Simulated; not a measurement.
Results of PBEsol (PAW) for MgAl2S4 (R-3m, No. 166, 7 atoms in the cell; start mp-16755; a measured phase of this formula has another space group).

Numerical settings: plane-wave cutoff 500 eV, 12×12×12 k mesh, Fermi–Dirac smearing 0.05 eV, scalar-relativistic PAW data made under PBE.

Cell (relaxed at this level):

```cif
data_Al2MgS4
_chemical_formula_sum 'Mg1 Al2 S4'
_space_group_name_H-M_alt 'P 1'
_space_group_IT_number 1
_cell_length_a 12.59443
_cell_length_b 12.59443
_cell_length_c 12.59443
_cell_angle_alpha 16.793
_cell_angle_beta 16.793
_cell_angle_gamma 16.793
loop_
_space_group_symop_operation_xyz
  'x, y, z'
loop_
_atom_site_label
_atom_site_type_symbol
_atom_site_fract_x
_atom_site_fract_y
_atom_site_fract_z
_atom_site_occupancy
Mg1 Mg 0.00000 0.00000 0.00000 1
Al1 Al 0.23852 0.23852 0.23852 1
Al2 Al 0.76148 0.76148 0.76148 1
S1 S 0.12093 0.12093 0.12093 1
S2 S 0.87907 0.87907 0.87907 1
S3 S 0.29657 0.29657 0.29657 1
S4 S 0.70343 0.70343 0.70343 1
```

### Question
Give the computed band gap.

### Answer

- band gap = 1.93 eV (on the SCF k mesh)

Note: the relaxation could not lower the start's symmetry, so the cell can be a saddle point above a distorted one; the cell has widely spaced layers and the level no dispersion term, so their spacing and the moduli can rest on weak binding.

The result took around 9 core-minutes (rough).

A start named mp-… is a Materials Project structure, which need not be a measured phase.
